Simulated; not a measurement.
A 217-atom cell of C interstitial started as a split pair with C in diamond, charge +1, off equilibrium (a step of a relaxation). The numbers are results of PBE, PAW (plane waves to 420 eV), not measurements. Γ-point k-points, spin-polarised from a moment of 1 μB. The relaxation began from the geometry relaxed at the charge before, with small random moves. Other starts of this defect can end lower.

```
217
Lattice="10.715 0.000 0.000 0.000 10.715 0.000 0.000 0.000 10.715" Properties=species:S:1:pos:R:3 pbc="T T T"
C      0.016     1.770     1.768
C      1.099     0.915     0.974
C      0.893     2.670     2.675
C      1.885    -0.010     1.851
C      1.875     1.818     0.004
C      2.742     0.891     2.721
C      2.715     2.708     0.903
C     -0.003     0.003     3.577
C     -0.001     1.792     5.354
C      0.894     0.897     4.467
C      0.894     2.683     6.247
C      1.783     0.000     5.356
C      1.792     1.788     3.584
C      2.682     0.891     6.245
C      2.681     2.683     4.466
C      0.007     0.005     7.142
C     -0.013     1.764     8.937
C      0.899     0.885     8.028
C      0.893     2.662     9.822
C      1.897     0.003     8.873
C      1.781     1.784     7.145
C      2.741     0.899     9.803
C      2.682     2.674     8.031
C     -0.004     3.563    -0.010
C      0.000     5.356     1.784
C      0.893     4.460     0.890
C      0.891     6.253     2.671
C      1.799     3.571     1.775
C      1.781     5.356    -0.004
C      2.679     4.467     2.678
C      2.675     6.249     0.889
C     -0.002     3.570     3.571
C     -0.002     5.364     5.353
C      0.893     4.464     4.458
C      0.890     6.254     6.250
C      1.783     3.575     5.358
C      1.789     5.357     3.565
C      2.679     4.465     6.246
C      2.679     6.248     4.460
C      0.000     3.579     7.136
C     -0.003     5.353     8.928
C      0.895     4.463     8.034
C      0.889     6.248     9.817
C      1.783     3.566     8.925
C      1.785     5.354     7.140
C      2.678     4.464     9.821
C      2.678     6.242     8.029
C     -0.006     7.147    -0.016
C     -0.025     8.946     1.769
C      0.890     8.054     0.869
C      0.906     9.832     2.687
C      1.781     7.149     1.778
C      1.861     8.874    -0.015
C      2.680     8.037     2.676
C      2.743     9.809     0.915
C      0.004     7.146     3.567
C     -0.001     8.926     5.359
C      0.893     8.037     4.462
C      0.895     9.821     6.251
C      1.785     7.143     5.353
C      1.783     8.927     3.568
C      2.679     8.033     6.247
C      2.678     9.821     4.467
C      0.004     7.153     7.151
C      0.011     8.956     8.957
C      0.891     8.044     8.037
C      1.087     9.786     9.768
C      1.791     7.127     8.922
C      1.795     8.927     7.136
C      2.717     8.005     9.826
C      2.723     9.808     8.003
C      3.603     0.006     0.003
C      3.597     1.785     1.806
C      4.473     0.892     0.893
C      4.473     2.681     2.684
C      5.354    -0.003     1.793
C      5.357     1.789    -0.001
C      6.236     0.893     2.690
C      6.240     2.684     0.894
C      3.594    -0.004     3.593
C      3.571     1.787     5.357
C      4.474     0.892     4.475
C      4.462     2.680     6.248
C      5.357    -0.003     5.358
C      5.356     1.787     3.579
C      6.243     0.894     6.236
C      6.249     2.680     4.464
C      3.594     0.002     7.116
C      3.598     1.793     8.918
C      4.479     0.894     8.023
C      4.475     2.688     9.815
C      5.358    -0.002     8.917
C      5.357     1.790     7.131
C      6.235     0.889     9.818
C      6.244     2.682     8.028
C      3.588     3.591    -0.004
C      3.569     5.358     1.783
C      4.469     4.470     0.890
C      4.462     6.247     2.675
C      5.356     3.574     1.783
C      5.357     5.354    -0.005
C      6.252     4.462     2.676
C      6.246     6.236     0.886
C      3.572     3.574     3.574
C      3.567     5.356     5.354
C      4.462     4.465     4.459
C      4.462     6.247     6.248
C      5.355     3.572     5.356
C      5.354     5.354     3.568
C      6.247     4.467     6.247
C      6.248     6.247     4.463
C      3.570     3.569     7.139
C      3.568     5.350     8.923
C      4.462     4.463     8.032
C      4.466     6.239     9.821
C      5.358     3.574     8.925
C      5.355     5.356     7.139
C      6.247     4.469     9.818
C      6.247     6.244     8.031
C      3.582     7.131    -0.009
C      3.593     8.919     1.793
C      4.475     8.023     0.891
C      4.474     9.813     2.693
C      5.356     7.132     1.785
C      5.357     8.915    -0.002
C      6.242     8.026     2.681
C      6.240     9.817     0.895
C      3.570     7.136     3.568
C      3.572     8.924     5.354
C      4.465     8.030     4.464
C      4.471     9.819     6.235
C      5.355     7.138     5.354
C      5.357     8.918     3.578
C      6.250     8.031     6.248
C      6.239     9.819     4.478
C      3.569     7.138     7.137
C      3.592     8.921     8.912
C      4.469     8.027     8.025
C      4.481     9.812     9.812
C      5.354     7.128     8.921
C      5.354     8.920     7.133
C      6.235     8.019     9.814
C      6.235     9.813     8.020
C      7.105    -0.004     0.012
C      7.121     1.790     1.793
C      7.979     0.903     0.924
C      8.028     2.677     2.682
C      8.829     0.014     1.857
C      8.851     1.817    -0.002
C      9.807     0.874     2.686
C      9.829     2.650     0.870
C      7.113     0.000     3.600
C      7.138     1.788     5.355
C      8.029     0.892     4.467
C      8.030     2.684     6.244
C      8.924     0.000     5.360
C      8.924     1.788     3.572
C      9.816     0.904     6.242
C      9.820     2.683     4.464
C      7.115    -0.002     7.115
C      7.118     1.790     8.920
C      7.983     0.891     7.998
C      7.990     2.703     9.821
C      8.833    -0.003     8.864
C      8.922     1.793     7.133
C      9.594     0.908     9.751
C      9.808     2.673     8.030
C      7.130     3.580    -0.006
C      7.147     5.349     1.784
C      8.036     4.457     0.888
C      8.034     6.245     2.679
C      8.932     3.560     1.784
C      8.930     5.350    -0.004
C      9.820     4.460     2.672
C      9.813     6.241     0.893
C      7.138     3.573     3.569
C      7.141     5.358     5.356
C      8.036     4.466     4.461
C      8.035     6.247     6.246
C      8.926     3.576     5.351
C      8.926     5.353     3.567
C      9.820     4.469     6.246
C      9.819     6.252     4.461
C      7.142     3.574     7.138
C      7.143     5.356     8.925
C      8.036     4.466     8.029
C      8.033     6.245     9.821
C      8.929     3.575     8.920
C      8.926     5.357     7.137
C      9.824     4.457     9.818
C      9.821     6.251     8.035
C      7.121     7.119    -0.001
C      7.123     8.915     1.794
C      7.989     8.015     0.895
C      7.988     9.805     2.722
C      8.922     7.134     1.786
C      8.830     8.878     0.000
C      9.822     8.044     2.665
C      9.635     9.785     0.978
C      7.143     7.136     3.571
C      7.142     8.923     5.357
C      8.033     8.029     4.464
C      8.031     9.824     6.244
C      8.926     7.143     5.357
C      8.912     8.934     3.576
C      9.821     8.038     6.254
C      9.809     9.816     4.474
C      7.141     7.136     7.139
C      7.114     8.909     8.911
C      8.031     8.031     8.032
C      7.987     9.793     9.803
C      8.928     7.141     8.921
C      8.927     8.932     7.148
C      9.825     8.036     9.839
C      9.802     9.850     8.035
C     -0.654    -0.025    -0.013
C      0.653     0.017     0.000
```

### Question
Which atoms (counted from 1) feel the largest forces, and how much energy is released by the end of this relaxation?

### Answer

| atom | Fx | Fy | Fz | size (eV/Å) |
|---|---|---|---|---|
| C217 | -1.19 | -0.27 | -0.09 | 1.22 |
| C67 | 0.45 | 0.36 | -1.04 | 1.19 |
| C166 | 1.02 | 0.20 | -0.42 | 1.12 |
| C53 | 0.32 | 0.53 | 0.90 | 1.10 |
| C216 | 0.95 | 0.26 | 0.33 | 1.04 |
| C70 | -0.11 | -0.06 | -0.91 | 0.92 |
Relaxation lowers the energy by 0.27 eV.
